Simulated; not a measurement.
The parent structure is AlN in the wurtzite structure (space group P6_3mc, No. 186; a = 3.1302 Å, c = 5.0180 Å). Axes: x lies along a and z along c of the hexagonal cell.

Calculations: PBE (PAW, no spin-orbit coupling).

Base values:

```
Quantity                              Result
---------------------  ---------------------
Valence-band top at Γ  0.00, -0.20, -0.20 eV
Band gap                             4.03 eV
Gap character                    direct at Γ
```

The change: uniaxial strain ε_xx = −3.00 %, all other strain components held at zero, atoms relaxed at fixed cell.

Q: How does this affect the valence-band top at Γ?

A: The valence-band top at Γ (three highest levels, from the VBM) changes from 0.00, -0.20, -0.20 eV to 0.00, -0.04, -0.21 eV.

Q: How does this affect the band gap?

A: The band gap grows by 0.294 eV (4.03 eV → 4.33 eV).

Q: Estimate the effect on the gap character.

A: The gap character remains direct at Γ.

Q: What happens to the energy relative to the base?

A: The energy goes up by 12 meV/atom.

Stability against distortions was not tested. k-point labels follow each cell's own Brillouin zone.
